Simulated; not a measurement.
The reference is PbTe in the rock salt structure (space group Fm-3m, No. 225; a = 6.4421 Å). Axes: x, y, z lie along the cube axes.

All numbers come from PBEsol (plane waves to 420 eV, PAW, scalar-relativistic without spin-orbit coupling).

Before the change:

The band gap comes out as 0.65 eV.

Now apply this change: compressive biaxial strain of 1.67 % in the plane normal to [111], as in epitaxy on a mismatched substrate; the out-of-plane cell vector and the atoms relax.

Q: What does the calculation give for the in-plane stress after the change?

A: The mean in-plane stress (compression positive) amounts to +1.1 GPa.

Q: Estimate the effect on the band gap.

A: The band gap shrinks by 0.293 eV to 0.35 eV.

Q: What happens to the energy relative to the base?

A: The energy goes up by 3.7 meV/atom.

Q: What does the calculation give for the out-of-plane strain after the change?

A: The out-of-plane strain amounts to +1.82 %.

Spin-orbit coupling, missing from the scalar runs, can matter with Pb and Te. Stability against distortions was not tested.

The program is a code for electronic structure.
